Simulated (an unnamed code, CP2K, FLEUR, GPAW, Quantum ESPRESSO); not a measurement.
Code comparison for TiSi2 (Fddd, 6 atoms in the cell)

Self-consistent single point.

```
TiSi2
1.0
    0.00000     4.20810     4.35668
    2.44208     0.00000     4.35668
    2.44208     4.20810     0.00000
Ti Si
2 4
Cartesian
  2.44208   4.20810   4.35668
  3.66312   6.31215   6.53503
  2.44208   7.04798   4.35668
  2.44208   1.36822   4.35668
  1.22104   3.47227   2.17834
  1.22104   0.73583   2.17834
```

All programs got the same cell, k-point mesh and kind of occupations (in the unnamed code's words: kpoints.mp_grid.grid = 7 7 7; scf.occupations.method = gaussian; scf.occupations.width = 0.05 eV); potentials, basis and cutoffs are each program's usual ones.

| code | model | pressure (GPa) | largest force (eV/Å) | k-points | cutoff |
|---|---|---|---|---|---|
| Quantum ESPRESSO | PBE, SSSP 1.1.2 efficiency (PBE) pseudopotentials | -6.61 | 0.010 | 64 | 50 Ry |
| CP2K | PBE, GPW, DZVP-MOLOPT-SR-GTH basis, GTH-PBE potentials (GTH_POTENTIALS) | -6.10 | 0.008 | 172 | grid 600 Ry |
| GPAW | PBE, GPAW PAW datasets PBE (gpaw-data 1.0.1) | -6.18 | 0.011 | 64 | 800 eV |
| unnamed code | PBE, PAW files | -6.64 | 0.009 | 64 | default |
| FLEUR | PBE, all-electron FLAPW (FLEUR), scalar-relativistic valence | – | 0.009 | 64 | Kmax 4.4 1/bohr |

A dash marks a value that a program does not give, or that is left out as unsure.

The spread over the programs that give each value: pressure within 0.54 GPa; largest force within 0.003 eV/Å.

The starting cell comes from a database of computed structures (which also holds hypothetical and non-ambient phases and stackings), without a prior relaxation at this level. Its lattice was rescaled by a random factor within 2.5 % of one. On the unnamed code's run: Spin polarisation is off. In the base run, with a pressure of about -7 GPa the cell is away from its equilibrium volume at this level.

Q: Why do the programs differ, and what cannot be compared?

A: Differences of this kind can come from the potentials, where these differ, and from what each basis and cutoff leave unconverged. The zero of total energies and Fermi levels follows the potentials and each program's conventions, so they are not compared here. CP2K uses small atom-centred bases, whose incompleteness enters pressures, forces and empty levels differently from a plane-wave cutoff. FLEUR treats all electrons, but the usual bases taken here (sphere radii, linearisation, local orbitals, empty states) were not tested for convergence, so the values are no reference for the others. The unnamed code's pressure is given at a fixed set of plane waves, as the other plane-wave codes print theirs. The programs reduce the same mesh by symmetry to different extents, which changes the work and not the result.

Left out of this page: ABINIT (stopped by limits of time or memory); Elk (not drawn, or without a comparable value).

The unnamed code is a first-principles code.

Keys are those of the unnamed code.
